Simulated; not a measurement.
Worked example: self-consistent single point of BiN (P1, 4 atoms in the cell) in the unnamed code.

Method of the run: HSE06, default PAW files made with PBE (plane waves; the unnamed code).

```
BiN
1.0
    3.69428     0.00000     0.00000
    0.00000     5.43684     0.00000
   -0.35363     0.00000     3.72550
Bi N
2 2
Direct
  0.72807   0.03039   0.28637
  0.26977   0.53739   0.71728
  0.67472   0.46571   0.31304
  0.32744   0.95276   0.68330
```

Reference input (self-consistent single point, DFT, HSE06, plane waves, default PAW files made with PBE): basis.ecutwfc = 420 eV; kpoints.mp_grid.grid = 4 3 4; hamiltonian.xc = hse06; hamiltonian.pseudopotentials = {kind: paw} (the program's default PAW files); scf.occupations.method = fixed. This run's input differs from it in these lines:

Unnamed-code input:
```diff
@@ -14,3 +14,3 @@
   mp_grid:
-    grid: [4, 3, 4]
+    grid: [6, 4, 6]
 hamiltonian:
```

Output (repeated stretches shortened):

```
   [... inner SCF lines left out ...]
SCF 1 stopped early in 5 iterations: F = -25558.283506 eV  dr2 = 2.61e-5
Functional: x = pbe(κ = 0.804, μ = 0.2195149727645171) + 0.25 (exact − pbe) at short range (hse, ω = 0.20786987370883472 Å⁻¹), c = pbe(β = 0.06672455060314922); HSE06 as pw.x's `hse` composes it (authors' and Libxc's form: `xc: wpbeh`)
Exchange kernel: α = 0.2500, screened, ω = 0.2079 Å⁻¹, Wigner–Seitz truncation, v(0) = 1046.4425 eV·Å³, q-mesh 6×4×6, nearest image of the exchange supercell L = 21.75 Å, pair-density grid 20×27×20, without the augmentation charges, whose exchange [...]
SCF 2 stopped early in 10 iterations: F = -25564.747685 eV  dr2 = 8.01e-7
hybrid outer 1: dexx = +1.788e-2 eV, tail = 4.05e-5 eV
Exchange kernel: α = 0.2500, screened, ω = 0.2079 Å⁻¹, Wigner–Seitz truncation, v(0) = 1046.4425 eV·Å³, q-mesh 6×4×6, nearest image of the exchange supercell L = 21.75 Å, pair-density grid 20×27×20, without the augmentation charges, whose exchange [...]
SCF 3 converged in 6 iterations: F = -25564.747304 eV  dr2 = 4.10e-10
hybrid outer 2: dexx = +1.241e-6 eV, tail = 1.41e-8 eV, Δε = 2.24e-3 eV (about 4.79e-5 eV left of the loop's levels), ΔF = 3.44e-3 eV/Å (tail 4.73e-4)
hybrid SCF converged: 2 outer / 16 inner (+5 warm-up), last move |dexx| = 1.24e-6 eV, tail = 1.41e-8 eV
Stability not checked (fock_operator)
Free energy (F): -25564.747304 eV
Frozen-core exchange: fock
Internal energy: -25564.747304 eV  (E = F + TS)
E sigma→0 (E₀):  -25564.747304 eV
Fermi energy:    10.858379 eV
--- Forces (eV/Å), atoms counted from 1 ---
  atom   1  Bi    -0.23920347     0.73609629     0.02971235
  atom   2  Bi     0.37281447     0.14108520    -0.17023058
  atom   3  N     -0.21137585    -0.71254217     0.32034403
  atom   4  N      0.07777985    -0.16458717    -0.17984279
--- Stress (GPa, compression-positive) ---
       -2.697497      -0.078543       0.901025
       -0.078542      -6.594641       0.128687
        0.901025       0.128687      -3.262539
  P = ⅓ Tr σ = -4.1849 GPa (-41.849 kbar)
  The stress holds the Pulay correction. Without it, at fixed plane waves, as pw.x and ABINIT print it: P = -4.4026 GPa
```

The run converged, with 21 iterations in all over 3 SCF loops. Against the reference run the free energy goes up by 5.1 meV/atom, the pressure hardly changes (-4.26 to -4.18 GPa), the largest force goes from 0.777 to 0.809 eV/Å and the gap on the mesh goes from 1.202 to 1.039 eV.

The starting cell comes from a database of computed structures (which also holds hypothetical and non-ambient phases and stackings), without a prior relaxation at this level. Its atoms were displaced at random from the sites of space group no. 4. Spin-orbit coupling is off. With a pressure of about -4 GPa the cell is away from its equilibrium volume at this level. The unnamed code's pressure includes its estimate of the finite-basis (Pulay) stress.

Cost on one core of a shared machine: roughly 4 min.
